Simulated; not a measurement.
The parent structure is HgSe in the zinc blende structure (space group F-43m, No. 216; a = 6.183 Å). Axes: x, y, z lie along the cube axes.

Calculations: DFT with r2SCAN, PAW potentials and a 500 eV plane-wave cutoff, scalar-relativistic without spin-orbit coupling.

For the base:

The volume per atom is 29.55 Å³ and the band gap is zero.

It is then changed as follows: biaxial strain −1.02 %, plane normal [111], relaxed out of plane (Cartesian); in-plane vectors clamped, the third vector and the atoms free.

Problem. Predict the new volume per atom, energy relative to the base and band gap.

Solution. The volume per atom drops by 0.326 Å³ to 29.23 Å³; the energy grows by 1.5 meV/atom; the band gap is still zero.

A case with no gap was solved on a k-mesh chosen for an insulator, which is coarse for it. Spin-orbit coupling, missing from the scalar runs, can matter with Hg. No phonon test of stability was made. The final runs are not spin-polarised. A zero or small gap of HgSe can be the functional's error rather than a property of the material.
